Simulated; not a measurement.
**(CaO)6/(CdO)6 rock salt (001) superlattice on CaO +3.0%**

A (001) superlattice of 6 layers of CaO and 6 of CdO (both in the rock salt type), in-plane lattice that of CaO strained by +3 %; the cell holds Ca6O12Cd6.

Computed with PBE (plane waves to 420 eV, PAW). Spin–orbit coupling is left out; PBE gaps are too small against experiment. Its k-point mesh 9×9×1, Fermi–Dirac width 0.01 eV.

```
Quantity                                                                                Value
----------------------------------------------------------------------  ---------------------
period                                                                                27.93 Å
in-plane lattice vector                                                               3.519 Å
strain of bulk CaO held on this lattice, in plane and along the normal  +3.00 %, then -1.60 %
strain of bulk CdO held on this lattice, in plane and along the normal  +4.37 %, then -4.17 %
PBE gap of the superlattice over the mesh and listed points off it                    0.33 eV
```

```xyz
24
Lattice="3.5187 0.0000 0.0000 0.0000 3.5187 0.0000 0.0000 0.0000 27.9281" Properties=species:S:1:pos:R:3 pbc="T T T"
Ca     0.0000     0.0000    -0.0832
O      1.7593     1.7593    -0.0342
Ca     1.7593     1.7593     2.3198
O      0.0000     0.0000     2.3156
Ca     0.0000     0.0000     4.6924
O      1.7593     1.7593     4.6935
Ca     1.7593     1.7593     7.0710
O      0.0000     0.0000     7.0698
Ca     0.0000     0.0000     9.4436
O      1.7593     1.7593     9.4477
Ca     1.7593     1.7593    11.8465
O      0.0000     0.0000    11.7975
Cd     0.0000     0.0000    14.1431
O      1.7593     1.7593    14.1471
Cd     1.7593     1.7593    16.4218
O      0.0000     0.0000    16.4158
Cd     0.0000     0.0000    18.7022
O      1.7593     1.7593    18.7043
Cd     1.7593     1.7593    20.9892
O      0.0000     0.0000    20.9872
Cd     0.0000     0.0000    23.2697
O      1.7593     1.7593    23.2757
Cd     1.7593     1.7593    25.5484
O      0.0000     0.0000    25.5444
```
